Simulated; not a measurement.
**What pressure 1.5 GPa does to PtS2**

The parent structure is PtS$_{2}$ in the CdI2 type structure (space group P-3m1, No. 164; a = 3.584 Å, c = 4.657 Å, as relaxed with PBE-D3(BJ), which draws the layers clearly closer together than measured; layered, stacked along the Cartesian z axis).

It is then changed as follows: a hydrostatic pressure of 1.5 GPa.

Computed with PBE-D3(BJ)/PAW, scalar-relativistic without spin-orbit coupling. Γ-centred 15×15×10 mesh, Fermi–Dirac width 0.05 eV.

The volume per atom drops by 0.535 Å³ (17.26 Å³ → 16.73 Å³) and the lattice parameter a decreases by 0.006 Å to 3.578 Å. The c/a ratio drops by 0.034 to 1.265 and the shortest interatomic distance drops by 0.005 Å (2.395 Å → 2.390 Å). The enthalpy H = E + PV relative to the base's energy amounts to +0.16 eV/atom and the band gap stays zero.

Final structure:

```yaml
crystal:
  lattice:
    - [3.57811, 0.00000, 0.00000]
    - [-1.78905, 3.09873, 0.00000]
    - [0.00000, 0.00000, 4.52633]
  atoms:
    - { symbol: Pt, position: [0.00000, 0.00000, 0.00000] }
    - { symbol: S, position: [0.66667, 0.33333, 0.26566] }
    - { symbol: S, position: [0.33333, 0.66667, 0.73434] }
```

With Pt present, leaving out spin-orbit coupling can change the band edges. Load acts through the strain it causes; cell and atoms are relaxed under it. No phonon test of stability was made. All final runs are without spin polarisation. A zero or small gap of PtS2 can be the error of the functional and of its too short layer spacing rather than a property of the material.
